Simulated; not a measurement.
diamond-type C, (110) cell, strained to C -2.0% (held in plane at the lattice of C strained by -2 %): strain -2.00 and -2.00 % in plane, +0.31 % along the normal after relaxing.

```xyz
4
Lattice="2.4750 0.0000 0.0000 0.0000 3.5001 0.0000 0.0000 0.0000 2.5332" Properties=species:S:1:pos:R:3 pbc="T T T"
C      0.0000    -0.0014     0.0000
C      1.2375     0.8765     0.0000
C      1.2375     1.7486     1.2666
C      0.0000     2.6265     1.2666
```

Values marked by level come from PBE (plane waves to 420 eV, PAW); r2SCAN (plane waves to 500 eV, PAW); HSE06 (plane waves to 420 eV, PAW). Geometries and values that name no level are of the first. Spin–orbit coupling is left out; PBE gaps are too small against experiment. Its k-point mesh 12×9×12, Fermi–Dirac width 0.01 eV. HSE06 ran on meshes of its own (8×6×8); its edges and gaps are taken over the mesh and over extra points off it, mostly where PBE has its edges.

All levels ran on one geometry.

```tsv
level	mesh	gap (eV)	valence edge over the mean potential (eV)	conduction edge (eV)
PBE	12×9×12	3.85	11.83	15.68
r2SCAN	12×9×12	4.05	11.81	15.86
HSE06	8×6×8	(withheld)	(withheld)	(withheld)
```

Problem. Fill in the missing entries.

Solution. 
- HSE06, gap (eV): 4.99
- HSE06, valence edge over the mean potential (eV): 11.21
- HSE06, conduction edge (eV): 16.20
